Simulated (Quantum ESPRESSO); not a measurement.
Output of a Quantum ESPRESSO run (abridged):

```
     file Ni.pbe-n-kjpaw_psl.1.0.0.UPF: wavefunction(s)  4S 3D renormalized
     file O.pbe-n-kjpaw_psl.0.1.UPF: wavefunction(s)  2P renormalized
     file F.pbe-n-kjpaw_psl.1.0.0.UPF: wavefunction(s)  2S 2P renormalized
     G-vector sticks info
     --------------------
     sticks:   dense  smooth     PW     G-vecs:    dense   smooth      PW
     Sum        1355     907    265               139731    76099   11555

     bravais-lattice index     =            8
     lattice parameter (alat)  =       5.8465  a.u.
     unit-cell volume          =    1381.0743 (a.u.)^3
     number of atoms/cell      =           18
     number of atomic types    =            3
     number of electrons       =       142.00
     number of Kohn-Sham states=           85
     kinetic-energy cutoff     =      55.0000  Ry
     charge density cutoff     =     330.0000  Ry
     scf convergence threshold =      1.0E-10
     mixing beta               =       0.3000
     number of iterations used =            8  plain     mixing
     Exchange-correlation= PBESOL
                           (   1   4  10   8   0   0   0)

     crystal axes: (cart. coord. in units of alat)
               a(1) = (   1.000000   0.000000   0.000000 )
               a(2) = (   0.000000   1.517748   0.000000 )
               a(3) = (   0.000000   0.000000   4.553222 )

     reciprocal axes: (cart. coord. in units 2 pi/alat)
               b(1) = (  1.000000  0.000000  0.000000 )
               b(2) = (  0.000000  0.658871  0.000000 )
               b(3) = (  0.000000  0.000000  0.219625 )

     ./Ni.pbe-n-kjpaw_psl.1.0.0.UPF
     Pseudo is Projector augmented-wave + core cor, Zval = 10.0
     Shape of augmentation charge: PSQ
     Using radial grid of 1195 points,  6 beta functions with:
     Q(r) pseudized with 0 coefficients

     ./O.pbe-n-kjpaw_psl.0.1.UPF
     Pseudo is Projector augmented-wave + core cor, Zval =  6.0
     Shape of augmentation charge: BESSEL
   [... lines left out ...]
        14        F      tau(  14) = (   0.5000000   0.8472677   3.3250811  )
        15        F      tau(  15) = (   0.0000000   0.6779022   2.5732987  )
        16        F      tau(  16) = (   0.5000000   0.8398459   0.2966879  )
        17        F      tau(  17) = (   0.0000000   0.6887237   4.1066871  )
        18        F      tau(  18) = (   0.5000000   0.8290243   1.8300763  )

     number of k points=     6  Fermi-Dirac smearing, width (Ry)=  0.0007
                       cart. coord. in units 2pi/alat
        k(    1) = (   0.0000000   0.0000000   0.0000000), wk =   0.0666667
        k(    2) = (   0.0000000   0.2196236   0.0000000), wk =   0.1333333
        k(    3) = (   0.2000000   0.0000000   0.0000000), wk =   0.1333333
        k(    4) = (   0.2000000   0.2196236   0.0000000), wk =   0.2666667
        k(    5) = (   0.4000000   0.0000000   0.0000000), wk =   0.1333333
        k(    6) = (   0.4000000   0.2196236   0.0000000), wk =   0.2666667

     Dense  grid:   139731 G-vectors     FFT dimensions: (  36,  54, 160)

     Smooth grid:    76099 G-vectors     FFT dimensions: (  30,  45, 128)

     Initial potential from superposition of free atoms

     starting charge     141.9985, renormalised to     142.0000
     Self-consistent Calculation

     iteration #  1     ecut=    55.00 Ry     beta= 0.30
     Davidson diagonalization with overlap
     ethr =  1.00E-02,  avg # of iterations =  2.0

     total energy              =   -1768.59291659 Ry
     estimated scf accuracy    <       1.78107779 Ry

     total magnetization       =    12.82 Bohr mag/cell
     absolute magnetization    =    12.82 Bohr mag/cell

     iteration #  2     ecut=    55.00 Ry     beta= 0.30
     Davidson diagonalization with overlap
     ethr =  1.25E-03,  avg # of iterations =  2.0

     total energy              =   -1768.47073078 Ry
     estimated scf accuracy    <       3.88656994 Ry

     total magnetization       =     8.08 Bohr mag/cell
     absolute magnetization    =     8.09 Bohr mag/cell

     iteration #  3     ecut=    55.00 Ry     beta= 0.30
     Davidson diagonalization with overlap
     ethr =  1.25E-03,  avg # of iterations =  2.0

     total energy              =   -1768.98016345 Ry
     estimated scf accuracy    <       0.55634121 Ry

   [... lines left out ...]
     atom   1 (R=0.258)  charge=  7.3066  magn=  1.7509
     atom   2 (R=0.258)  charge=  7.3066  magn=  1.7509
     atom   3 (R=0.258)  charge=  7.3325  magn=  1.6650
     atom   4 (R=0.258)  charge=  7.3325  magn=  1.6650
     atom   5 (R=0.258)  charge=  7.2968  magn=  1.7767
     atom   6 (R=0.258)  charge=  7.2968  magn=  1.7767
     atom   7 (R=0.258)  charge=  5.1728  magn=  0.7227
     atom   8 (R=0.258)  charge=  5.1728  magn=  0.7227
     atom   9 (R=0.269)  charge=  6.5181  magn=  0.1530
     atom  10 (R=0.269)  charge=  6.5181  magn=  0.1530
     atom  11 (R=0.269)  charge=  6.5210  magn=  0.1571
     atom  12 (R=0.269)  charge=  6.5210  magn=  0.1571
     atom  13 (R=0.269)  charge=  6.5177  magn=  0.1399
     atom  14 (R=0.269)  charge=  6.5177  magn=  0.1399
     atom  15 (R=0.269)  charge=  6.5176  magn=  0.1705
     atom  16 (R=0.269)  charge=  6.5176  magn=  0.1705
     atom  17 (R=0.269)  charge=  6.5220  magn=  0.1375
     atom  18 (R=0.269)  charge=  6.5220  magn=  0.1375
     End of self-consistent calculation

 ------ SPIN UP ------------

          k = 0.0000 0.0000 0.0000 (  9507 PWs)   bands (ev):

   -18.3554 -18.3032 -18.0409 -17.8853 -17.7919 -17.7029 -17.6936 -17.6662
   -17.5256 -17.5125 -12.7081 -12.7061  -2.4458  -2.0786  -1.8330  -1.4694
    -1.3664  -1.1990  -0.7232  -0.7210  -0.5702  -0.5677  -0.5530  -0.4511
    -0.4291  -0.2479  -0.2173  -0.2111  -0.1766  -0.1300   0.1070   0.3114
     0.3349   0.3875   0.4842   0.7780   0.8967   0.9221   1.1594   1.5609
     1.6600   1.7472   1.7702   1.9401   2.0171   2.0529   2.4909   2.5597
     2.6146   2.7510   2.7553   2.7995   2.8607   2.8805   3.0534   3.0584
     3.0594   3.0614   3.0953   3.2665   3.2687   3.3512   3.3970   3.4897
     3.6552   3.7385   3.9469   4.0467   4.0470   4.0985   4.1389   4.3386
     4.3410   4.5509   5.0389   5.2358   5.2789   5.2981   8.3842   9.4890
     9.9515  12.1326  12.2484  13.9241  13.9967

          k = 0.0000 0.2196 0.0000 (  9507 PWs)   bands (ev):

   -18.2241 -18.1855 -18.0197 -17.9609 -17.8042 -17.7726 -17.7078 -17.6864
   -17.5746 -17.5550 -12.7289 -12.7279  -2.0847  -1.9834  -1.9367  -1.6767
    -1.4515  -1.2702  -0.7366  -0.7348  -0.5836  -0.5779  -0.4086  -0.3683
    -0.2254  -0.2197  -0.1883  -0.1842  -0.0488   0.1592   0.2062   0.4485
     0.5458   0.6840   0.7453   0.7767   0.8563   0.9936   1.1047   1.1896
     1.3254   1.4315   1.5345   1.5606   1.7094   1.8055   2.1003   2.2853
     2.6332   2.6993   2.7621   2.7878   2.8593   2.9571   3.0419   3.0872
     3.1443   3.2057   3.2663   3.3163   3.4154   3.4573   3.5118   3.6431
     3.7671   3.8501   3.8771   3.9334   4.0034   4.1032   4.1358   4.1686
     4.3309   4.3414   4.5879   4.8620   5.2760   5.2784   9.6798  10.4916
    11.0178  12.1601  12.3082  12.5673  13.5454

   [... 4 blocks of this kind left out ...]

 ------ SPIN DOWN ----------

          k = 0.0000 0.0000 0.0000 (  9507 PWs)   bands (ev):

   -18.0791 -18.0295 -17.7485 -17.5969 -17.4933 -17.4181 -17.4123 -17.3674
   -17.2459 -17.2279 -11.4501 -11.4478  -2.0534  -1.7288  -1.3865  -0.8883
    -0.5917  -0.4763  -0.2002   0.0284   0.0979   0.2187   0.2248   0.2370
   [... lines left out ...]
     the Fermi energy is     5.3734 ev
!    total energy              =   -1769.07566366 Ry
     total magnetization       =    14.00 Bohr mag/cell
     absolute magnetization    =    14.12 Bohr mag/cell
   [... lines left out ...]
     atom    6 type  1   force =     0.00000000   -0.03697413   -0.03727129
     atom    7 type  2   force =     0.00000000   -0.00472971    0.00483122
     atom    8 type  2   force =     0.00000000    0.00472971    0.00483122
     atom    9 type  3   force =     0.00000000   -0.00532295    0.00761626
     atom   10 type  3   force =    -0.00000000    0.00532295    0.00761626
     atom   11 type  3   force =     0.00000000   -0.00301301   -0.00162573
     atom   12 type  3   force =    -0.00000000    0.00301301   -0.00162573
     atom   13 type  3   force =     0.00000000    0.00426595    0.00809266
     atom   14 type  3   force =     0.00000000   -0.00426595    0.00809266
     atom   15 type  3   force =     0.00000000   -0.00468291   -0.00642427
     atom   16 type  3   force =    -0.00000000    0.00468291   -0.00642427
     atom   17 type  3   force =     0.00000000   -0.00340937   -0.00734952
     atom   18 type  3   force =     0.00000000    0.00340937   -0.00734952

     Total force =     0.102632     Total SCF correction =     0.000008

          total   stress  (Ry/bohr**3)                   (kbar)     P=      -79.56
  -0.00059120   0.00000000   0.00000000          -86.97        0.00        0.00
   0.00000000  -0.00051083   0.00000000            0.00      -75.15        0.00
   0.00000000   0.00000000  -0.00052047            0.00        0.00      -76.56

   JOB DONE.
```

What input produced this log?

Other spellings and defaults could give the same log, and not every line can be read from it. The input that was run (DFT, PBEsol, plane waves, PSlibrary PAW (PBE) pseudopotentials):

```fortran
&control
 calculation = 'scf'
 prefix = 'ni3of5'
 outdir = './tmp'
 pseudo_dir = './'
 tprnfor = .true.
 tstress = .true.
/
&system
 ibrav = 8
 A = 3.09386000
 B = 4.69570000
 C = 14.08703000
 nat = 18
 ntyp = 3
 ecutwfc = 55
 ecutrho = 330
 occupations = 'smearing'
 smearing = 'fermi-dirac'
 degauss = 0.000734986
 nspin = 2
 starting_magnetization(1) = 0.200
 input_dft = 'pbesol'
/
&electrons
 conv_thr = 1.0d-10
 mixing_beta = 0.3
/
ATOMIC_SPECIES
Ni    58.6934  Ni.pbe-n-kjpaw_psl.1.0.0.UPF
O     15.9990  O.pbe-n-kjpaw_psl.0.1.UPF
F     18.9984  F.pbe-n-kjpaw_psl.1.0.0.UPF
ATOMIC_POSITIONS crystal
Ni    0.00000000    0.76325000    0.00270000
Ni    0.50000000    0.23675000    0.50270000
Ni    0.00000000    0.73865000    0.33388000
Ni    0.50000000    0.26135000    0.83388000
Ni    0.00000000    0.76521000    0.66276000
Ni    0.50000000    0.23479000    0.16276000
O     0.50000000    0.94850000    0.60069000
O     0.00000000    0.05150000    0.10069000
F     0.50000000    0.94260000    0.26938000
F     0.00000000    0.05740000    0.76938000
F     0.50000000    0.94892000    0.93321000
F     0.00000000    0.05108000    0.43321000
F     0.00000000    0.44176000    0.23027000
F     0.50000000    0.55824000    0.73027000
F     0.00000000    0.44665000    0.56516000
F     0.50000000    0.55335000    0.06516000
F     0.00000000    0.45378000    0.90193000
F     0.50000000    0.54622000    0.40193000
K_POINTS automatic
5 3 1  0 0 0
```

The starting cell comes from a database of computed structures (which also holds hypothetical and non-ambient phases and stackings), without a prior relaxation at this level. The magnetic order is the one reached from the typed start; others were not searched systematically. With a pressure of about -8 GPa the cell is away from its equilibrium volume at this level. Forces in this geometry exceed 1 eV/Å.
